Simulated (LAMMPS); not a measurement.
Simulation of a melt made from Zr (hcp), 4032 atoms, at 1170 K and 0 GPa, brought to that temperature within a few picoseconds.

Level of theory: classical MD, pair style eam/fs, file Zr_mm.eam.fs (LAMMPS).

```csv
angle (°),"probability per degree, Zr-Zr-Zr"
37.50,0.0000
40.50,0.0003
43.50,0.0017
46.50,0.0054
49.50,0.0104
52.50,0.0146
55.50,0.0167
58.50,0.0163
61.50,0.0143
64.50,0.0117
67.50,0.0093
70.50,0.0078
73.50,0.0069
76.50,0.0069
79.50,0.0068
82.50,0.0071
85.50,0.0074
88.50,0.0077
91.50,0.0080
94.50,0.0084
97.50,0.0088
100.5,0.0094
103.5,0.0097
106.5,0.0099
109.5,0.0101
112.5,0.0099
115.5,0.0094
118.5,0.0089
121.5,0.0083
124.5,0.0078
127.5,0.0074
130.5,0.0069
133.5,0.0066
136.5,0.0063
139.5,0.0059
142.5,0.0057
145.5,0.0053
148.5,0.0050
151.5,0.0045
154.5,0.0041
157.5,0.0037
160.5,0.0032
163.5,0.0027
166.5,0.0022
169.5,0.0017
172.5,0.0012
175.5,0.0007
178.5,0.0002
```

Read from the full data:
- state found: liquid
- most common Zr-Zr-Zr angle: at the 3° bin centred on 55.5°, after smoothing over three bins (mean of all 96°)

Caution: this liquid lies under the melting point of about 1370 K that EAM-type Zr_mm.eam.fs gives, so it is undercooled.
